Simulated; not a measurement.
Start from Al in the fcc (Cu type) structure (space group Fm-3m, No. 225; a = 4.014 Å).

Modification: every Al is replaced by Mn, then cell and atoms are relaxed.

Levels (PAW): PBEsol (420 eV, no spin-orbit coupling); r2SCAN (500 eV, spin-orbit coupling left out).

The geometry is relaxed with PBEsol.

```
Quantity           Value
---------------  -------
PBEsol pressure  0.0 GPa
```

Question: How does going to r2SCAN change the pressure?

Answer: The pressure goes from zero to 2.9 GPa.

Single points use the geometry relaxed with PBEsol. Their cutoffs differ, which shifts pressures a little. No phonon test of stability was made. Starting moments died away, wholly or in part, for Al → Mn; another magnetic solution may exist. The final runs are not spin-polarised. Real Mn is antiferromagnetic at low temperature and ambient pressure, an order that this cell doesn't hold. This is not the structure that Mn has at room temperature and ambient pressure.
